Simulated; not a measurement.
HfS2: band gap against strain

HfS2 (1T layered, P-3m1, 20.260 Å³/atom at rest, c along z) under a strain ε along a direction in the basal plane (axis x), the other axes held. PBEsol-D3(BJ) in a plane-wave DFT program (PAW, default set), 420 eV, 11×11×6 Γ-centred mesh, Fermi-Dirac smearing 0.05 eV; ions are relaxed within the symmetry of each cell. Gaps are the smallest over the k-mesh and a band path, without spin-orbit coupling; in all rows the valence edge lies at Γ and the conduction edge at about 1.2 Å⁻¹ from Γ.

Here s stands for strain and Eg for gap.

| strain (%) | gap (eV) |
|---|---|
| 0.00 | 0.45 |
| 0.50 | 0.47 |
| 1.00 | 0.49 |
| 1.50 | 0.50 |
| 3.00 | ? |

Fit Eg against s with a straight line, and predict the withheld value at s = 3.00.

Means: s 0.75000, Eg 0.477. About the means, the sum of products is 0.042500 and the sum of squares of s is 1.2500; the slope is their ratio. Least squares gives Eg = 0.452 + 0.0340·s. Residuals (row less fit): -0.002, 0.001, 0.004, -0.003; standard error 0.004 (degrees of freedom: 2). Over these rows the gap moves by 3.4 ± 0.3 eV per unit strain. At the withheld row, Eg = 0.452 + 0.0340 × 3.0 = 0.554 eV. The calculation gives 0.56 eV, 0.006 eV above the prediction (5.5 % of the range of Eg in the table). The row lies outside the fitted rows, so this is an extrapolation. The fitted rows scatter only by rounding.

Spin-orbit coupling is left out, which can shift this property for HfS2. Rows are the converged runs of the series near zero and its far end; series whose fitted rows scatter by over a few per cent of the range, as at a crossing or softening among them, aren't shown in this form. Most that stay on the fit to the last digits aren't either.
